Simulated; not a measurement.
Output of an unnamed-code run (abridged):

```
WARN basis.ecutwfc = 420 eV, the default
WARN dft: RAYON_NUM_THREADS=1 ignored (pool sized by the plan → 1); use --threads N
Pseudopotentials: kind: paw
Pseudopotential: Cu, paw, valence charge 19
Pseudopotential: Zn, paw, valence charge 12
Pseudopotential: Ge, paw, valence charge 14
Pseudopotential: S, paw, valence charge 6
Crystal: 8 atoms, lattice volume = 157.913 Å³
Basis set: ecut = 420 eV, 3067 PW (Γ), exchange–correlation on 90×90×90 points (8 copies of the dense FFT grid, shifted against one another)
Bands: 53, of which v1, the nominal top of the filled ones, is band 44 counted from 1 (43 counted from 0)
Symmetry: 4 space group operations
Space group: I-4 (ITA 82), of the structure as read, at distance tolerance 5.4e-5 Å
k-points: 14 of 64 (time reversal used)
Initial density: superposition of atomic densities (chi_scale 0.1, normalization cell, long waves kept (reshape's long-wave potential 0.02 eV rms))
Initial wavefunctions: pseudopotential atomic-orbital guess
Eigensolver: davidson
Functional: x = pbe(κ = 0.804, μ = 0.2195149727645171), c = pbe(β = 0.06672455060314922)
SCF iter   1: F=—  HF=-24476.465453 eV  |F-HF|=—  |Δ(HF+E_count)|=         —  Δρ=4.05e-2  dr2=2.01e0  ethr=3.10e-3  ⟨swp⟩=8.4  Hψ=3224  notcnv=0  defer=3
all-band conjugate gradients solve this SCF's bands
preconditioner: auto → Kerker (q_TF=auto, 2.475 Å⁻¹)
SCF iter   2: F=—  HF=-24476.232534 eV  |F-HF|=—  |Δ(HF+E_count)|=   2.33e-1  Δρ=2.07e-2  dr2=7.06e-1  ethr=2.29e-3  ⟨swp⟩=2.0  Hψ=1315  notcnv=0  defer=29
SCF iter   3: F=—  HF=-24476.189757 eV  |F-HF|=—  |Δ(HF+E_count)|=   4.28e-2  Δρ=1.41e-2  dr2=2.22e-1  ethr=8.02e-4  ⟨swp⟩=2.9  Hψ=1372  notcnv=0  defer=29
SCF iter   4: F=—  HF=-24476.110173 eV  |F-HF|=—  |Δ(HF+E_count)|=   7.96e-2  Δρ=4.47e-3  dr2=2.36e-2  ethr=2.53e-4  ⟨swp⟩=2.0  Hψ=1196  notcnv=0  defer=29
SCF iter   5: F=—  HF=-24476.116515 eV  |F-HF|=—  |Δ(HF+E_count)|=   6.34e-3  Δρ=1.79e-3  dr2=8.49e-3  ethr=2.68e-5  ⟨swp⟩=2.1  Hψ=1165  notcnv=0  defer=26
SCF iter   6: F=—  HF=-24476.118808 eV  |F-HF|=—  |Δ(HF+E_count)|=   2.29e-3  Δρ=1.62e-3  dr2=2.24e-3  ethr=9.64e-6  ⟨swp⟩=2.0  Hψ=1221  notcnv=0  defer=26
SCF iter   7: F=—  HF=-24476.118382 eV  |F-HF|=—  |Δ(HF+E_count)|=   4.27e-4  Δρ=3.39e-4  dr2=2.47e-4  ethr=2.55e-6  ⟨swp⟩=2.0  Hψ=1306  notcnv=0  defer=26
SCF iter   8: F=—  HF=-24476.118640 eV  |F-HF|=—  |Δ(HF+E_count)|=   2.58e-4  Δρ=3.38e-4  dr2=1.20e-4  ethr=2.81e-7  ⟨swp⟩=2.0  Hψ=1306  notcnv=0  defer=26
SCF iter   9: F=—  HF=-24476.118619 eV  |F-HF|=—  |Δ(HF+E_count)|=   2.06e-5  Δρ=8.30e-5  dr2=1.09e-5  ethr=1.36e-7  ⟨swp⟩=2.0  Hψ=1222  notcnv=0  defer=26
SCF iter  10: F=—  HF=-24476.118661 eV  |F-HF|=—  |Δ(HF+E_count)|=   4.15e-5  Δρ=2.93e-5  dr2=1.84e-6  ethr=1.24e-8  ⟨swp⟩=2.0  Hψ=1226  notcnv=0  defer=26
SCF iter  11: F=—  HF=-24476.118663 eV  |F-HF|=—  |Δ(HF+E_count)|=   1.75e-6  Δρ=9.60e-6  dr2=1.86e-7  ethr=2.09e-9  ⟨swp⟩=2.0  Hψ=1150  notcnv=0  defer=26
SCF iter  12: F=-24476.118663 eV  HF=-24476.118663 eV  |F-HF|=3.74e-8  |Δ(HF+E_count)|=   7.60e-8  Δρ=6.59e-6  dr2=5.24e-8  ethr=1.14e-10  ⟨swp⟩=13.1  Hψ=3257  notcnv=0
SCF 1 converged in 12 iterations: F = -24476.118663 eV  dr2 = 5.24e-8
SCF converged after 12 iterations
Free energy (F): -24476.118663 eV
Harris-Foulkes:  -24476.118663 eV  (|F-HF|=3.74e-8)
Internal energy: -24476.091953 eV  (E = F + TS)
E sigma→0 (E₀):  -24476.105308 eV
Entropy (-TS):   -0.026709 eV (-3.339 meV/atom)
Fermi energy:    7.454010 eV
--- Per-component energies (eV) ---
  E_band       = -1197.333328
  E_kinetic    = 1177.871138
  E_local      = -17396.720445  (includes V_loc(G=0)·N_el)
  E_nonlocal   = 2965.294441
  E_hartree    = 7458.258011
  E_xc         = -639.228239
  E_vxc        = -619.146283  (∫ρ·V_xc dr)
  E_paw        = -9980.101731  (= ΣΔE_a)
  E_vpaw       = -2241.158622  (= ΣTr[D̂ρ^β])
  E_aug_tail   = 0.001701  (compensation charges beyond the density's cutoff)
  E_ewald      = -8061.466828
  E_smearing   = -0.026709  (= −TS)
  E_closure    = -0.000000  (closes the sum)
  Σ components = -24476.118663   (vs F -24476.118663, Δ=0.00e0)
--- Forces (eV/Å), atoms counted from 1 ---
  atom   1  Cu    -0.00000000    -0.00000000     0.00000000
  atom   2  Cu    -0.00000000     0.00000000     0.00000000
  atom   3  Zn     0.00000000    -0.00000000     0.00000000
  atom   4  Ge    -0.00000000     0.00000000     0.00000000
  atom   5  S     -0.57952947    -0.13746892     0.52356376
  atom   6  S      0.57952947     0.13746892     0.52356376
  atom   7  S     -0.13746892     0.57952947    -0.52356376
  atom   8  S      0.13746892    -0.57952947    -0.52356376
  max |Σ_I F_I| component: 2.22e-16 eV/Å
--- Stress (GPa, compression-positive) ---
       -1.926395      -0.000000      -0.000000
        0.000000      -1.926395      -0.000000
       -0.000000      -0.000000      -2.287291
  P = ⅓ Tr σ = -2.0467 GPa (-20.467 kbar)
  The stress holds the Pulay correction. Without it, at fixed plane waves, as pw.x and ABINIT print it: P = -2.1073 GPa
--- Band table (eV; the first three rows and the last of 14) ---
  k-point 0: bands = ["-104.4141", "-104.3784", "-61.8710", "-61.7901", "-61.7901", "-61.7746", "-61.7746", "-61.7338", "-18.1594", "-18.1557", "-18.1557", "-18.1388", "-18.1333", "-7.1067", "-5.5972", "-5.5818", "-5.5818", "-1.3349", "0.2686", [...]
  k-point 1: bands = ["-104.4141", "-104.3784", "-61.8710", "-61.7901", "-61.7901", "-61.7746", "-61.7746", "-61.7338", "-18.1595", "-18.1557", "-18.1557", "-18.1387", "-18.1332", "-6.8018", "-5.8298", "-5.7374", "-5.6170", "-1.2185", "0.2731", [...]
  k-point 2: bands = ["-104.4141", "-104.3784", "-61.8710", "-61.7901", "-61.7901", "-61.7746", "-61.7746", "-61.7338", "-18.1596", "-18.1557", "-18.1557", "-18.1386", "-18.1332", "-6.3628", "-5.9356", "-5.8832", "-5.8648", "-1.2659", "0.2490", [...]
  k-point 13: bands = ["-104.4141", "-104.3784", "-61.8710", "-61.7901", "-61.7901", "-61.7746", "-61.7746", "-61.7338", "-18.1594", "-18.1557", "-18.1557", "-18.1388", "-18.1333", "-6.6272", "-6.2787", "-5.5931", "-5.5931", "-1.2638", "0.2384", [...]
```

The structure:

```xyz
8
Lattice="-2.7012 2.7012 5.4108 2.7012 -2.7012 5.4108 2.7012 2.7012 -5.4108" Properties=species:S:1:pos:R:3 pbc="T T T"
Cu     0.0000     0.0000     0.0000
Cu     0.0000     2.7012     2.7054
Zn     2.7012     0.0000     2.7054
Ge     0.0000     0.0000     5.4108
S      1.3830     1.3884     4.0256
S      1.3182     1.3128    -1.3852
S      1.3884    -1.3830     6.7959
S      1.3128     4.0841     1.3852
```

Problem. Write an input that gives this output.

Solution. Other spellings and defaults could give the same log, and not every line can be read from it. The input that was run (DFT, PBE, plane waves, PAW files):

Unnamed-code input:
```yaml
# ZnCu2GeS4
crystal:
  lattice:
    - [-2.70115400, 2.70115400, 5.41077000]
    - [2.70115400, -2.70115400, 5.41077000]
    - [2.70115400, 2.70115400, -5.41077000]
  atoms:
    - { symbol: Cu, position: [0.00000000, 0.00000000, 0.00000000] }
    - { symbol: Cu, position: [0.75000000, 0.25000000, 0.50000000] }
    - { symbol: Zn, position: [0.25000000, 0.75000000, 0.50000000] }
    - { symbol: Ge, position: [0.50000000, 0.50000000, 0.00000000] }
    - { symbol: S, position: [0.62900000, 0.62800000, 0.51300000] }
    - { symbol: S, position: [0.11500000, 0.11600000, 0.48700000] }
    - { symbol: S, position: [0.37200000, 0.88500000, 0.00100000] }
    - { symbol: S, position: [0.88400000, 0.37100000, 0.99900000] }
kpoints:
  mp_grid:
    grid: [4, 4, 4]
hamiltonian:
  xc: pbe
  pseudopotentials:
    paw: { folder: ./paw }
    kind: paw
scf:
  occupations:
    method: fermi_dirac
    width: 0.1
output:
  forces: true
  eigenvalues: true
  stress: true
```

The starting cell was generated: these elements placed on a structure prototype, without a prior relaxation; it need not be a known phase or ordering of this composition. Its lattice was rescaled by a random factor within 2.5 % of one. Spin polarisation is off. The unnamed code's pressure includes its estimate of the finite-basis (Pulay) stress. The run gives no clean gap (levels at the Fermi energy touch, overlap or are partly filled at this smearing), which alone does not show that the compound is a metal.

The unnamed code is an electronic-structure program.
